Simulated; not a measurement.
Consider the following.

```yaml
crystal:
  lattice:
    - [3.79596, 0.00000, 0.00000]
    - [0.00000, 3.79596, 0.00000]
    - [0.00000, 0.00000, 3.80215]
  atoms:
    - { symbol: W, position: [0.00000, 0.00000, 0.00000] }
    - { symbol: O, position: [0.00000, 0.00000, 0.50000] }
    - { symbol: O, position: [0.50000, 0.00000, 0.00000] }
    - { symbol: O, position: [0.00000, 0.50000, 0.00000] }
```

Calculation: r2SCAN with spin-orbit coupling, rigid bands (plane waves, PAW). Condition of this run: uniaxial stress zz = -1 GPa (compression positive) (the target of the relaxation). Geometry: cell and atoms relaxed with r2SCAN, then loaded as said.

Q: Predict the electron conductivity mass (n e² τ/σ) at 300 K, by direction if it differs.

A: 0.30 mₑ.

Q: What conductivity effective mass do dilute holes have at 300 K?

A: 2.0 (x), 2.0 (y), 1.79 (z) mₑ.

Q: And the band gap?

A: 0.74 eV at this level; semilocal functionals usually fall short of the measured gap.

Rigid bands, one relaxation time for all states, no polarons.

WO3 under load (space group P4/mmm) is not the form stable at room temperature and pressure; it is a metastable, high-pressure, high- or low-temperature or hypothetical form.
